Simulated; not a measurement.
Given:

```yaml
crystal:
  lattice:
    - [0.00960, 3.30901, 3.30901]
    - [3.30901, 0.00960, 3.30901]
    - [3.31861, 3.31861, 0.00000]
  atoms:
    - { symbol: Cd, position: [0.00054, 0.00054, 0.99946] }
    - { symbol: Te, position: [0.24946, 0.24946, 0.25054] }
```

No spin polarisation.

Computed with PBE/PAW, without spin-orbit coupling. Γ-centred 9×9×9 mesh, Fermi–Dirac width 0.05 eV.

Problem. Estimate the stress (xx, yy, zz, yz, xz, xy; compression positive).

Solution. (0.00, 0.00, 0.00, 0.00, 0.00, -0.11) GPa.

Problem. What space group does the calculation give?

Solution. Imm2 (No. 44).

The cells carry an imposed strain or load. Stability against distortions was not tested. The cell was made from CdTe in the zinc blende structure (space group F-43m, No. 216) by this change: tensor shear ε_xy = +0.29 %.
